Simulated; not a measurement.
Start from SnS$_{2}$ in the CdI2 type structure (space group P-3m1, No. 164; a = 3.6695 Å, c = 5.8076 Å; layered, stacked along the Cartesian z axis). Axes: x lies along a and z along c of the hexagonal cell.

It is then changed as follows: uniaxial stress, 0.5 GPa compression along x, with the cell and atoms free to relax against it.

Levels (PAW, earlier PAW set): PBE-D3(BJ) (420 eV, no SOC); r2SCAN (500 eV, no spin-orbit coupling).

The geometry is relaxed with PBE-D3(BJ).

| Quantity | Value |
|---|---|
| PBE-D3(BJ) electron mass | 0.24, 0.62, 0.78 mₑ (off the special points) |
| PBE-D3(BJ) band gap | 1.28 eV |
| PBE-D3(BJ) width of the top valence band | 1.56 eV |
| PBE-D3(BJ) smallest direct gap | 1.74 eV |

How does going to r2SCAN change the electron mass, band gap, width of the top valence band and smallest direct gap?

The electron mass (principal values) changes from 0.24, 0.62, 0.78 mₑ (off the special points) to 0.24, 0.68, 0.77 mₑ (off the special points); the band gap increases by 0.31 eV to 1.59 eV; the width of the top valence band rises by 0.04 eV, from 1.56 eV to 1.60 eV; the smallest direct gap grows by 0.46 eV (1.74 eV → 2.20 eV).

Single points use the geometry relaxed with PBE-D3(BJ). Load acts through the strain it causes; cell and atoms are relaxed under it. Masses are band curvatures over ±0.01 Å⁻¹ around the lowest conduction-band point sampled (10×10×6 k-mesh and band path). This point was not refined to the true minimum, so small differences in mass between the levels may come from the sampling. Stability under load was not tested beyond the relaxation. Labels are those of the standard path for the cell's own space group.
